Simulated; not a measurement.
The reference is BP in the zinc blende structure (space group F-43m, No. 216).

```yaml
crystal:
  lattice:
    - [0.00000, 2.26828, 2.26828]
    - [2.26828, 0.00000, 2.26828]
    - [2.26828, 2.26828, 0.00000]
  atoms:
    - { symbol: B, position: [0.00000, 0.00000, 0.00000] }
    - { symbol: P, position: [0.25000, 0.25000, 0.25000] }
```

Cartesian axes are those of the cell as printed.

The values are results of r2SCAN (plane waves to 500 eV, PAW, no spin-orbit coupling), not measurements.

For the base:

| Quantity | Value |
|---|---|
| Smallest direct gap | 3.60 eV |
| Valley order | a point along ⟨100⟩, about 1.2 Å⁻¹ from Γ 1.41 eV |
| Pressure | 0.00 GPa |

It is then changed as follows: the cell is stretched by 2.00 % along z with no lateral relaxation, atoms relaxed at fixed cell.

Question: What happens to the smallest direct gap?

Answer: The smallest direct gap shrinks by 0.137 eV (3.60 eV → 3.47 eV).

Question: Estimate the effect on the valley order.

Answer: The equivalent valleys along ⟨100⟩, 1.41 eV above the VBM in the base, split. Those along [100] and [010] are now lowest, at 1.28 eV and still about 1.2 Å⁻¹ from Γ; those along [001] lie higher, at about 1.56 eV.

Question: Predict the new pressure.

Answer: The pressure (mean of the normal stresses, compression positive) goes from zero to -3.24 GPa.

The changed cell carries an imposed strain. Stability against distortions was not tested.

The program is a code for electronic structure.
